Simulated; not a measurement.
System: spinel ZnAl₂O₄. Method: r²SCAN-D4 (plane waves, PAW).

Numerical settings: plane-wave cutoff 560 eV, 8×8×8 k mesh, Fermi–Dirac smearing 0.01 eV, scalar-relativistic PAW data made under PBE.

Shape and atoms are relaxed at each volume.

The direct gap at Γ against volume; x = 100 ln(V/9.342 Å³). One gap is withheld.

```
V (Å³/atom)      x  gap (eV)
-----------  -----  --------
8.968        -4.09     5.148
9.155        -2.02     4.987
9.342         0.00     4.831
9.529         1.98     4.679
9.716         3.93         ?
```

Task: Fit a straight line to the rows shown, give the volume deformation potential and predict the withheld gap.

Result: Means of the 4 rows: x̄ = -1.032, ȳ = 4.9113 eV. Σ(x − x̄)(y − ȳ) = -1.5812 and Σ(x − x̄)² = 20.465, so the slope is -0.0773 eV per unit of x, and dE_g/d ln V = -7.7 eV. At x = 3.93: 4.9113 + (-0.0773) × (3.93 − (-1.032)) = 4.528 eV. The run gives 4.530 eV, 0.002 eV above the line.

Note: the bulk modulus comes from volumes at which shape and atoms were relaxed.
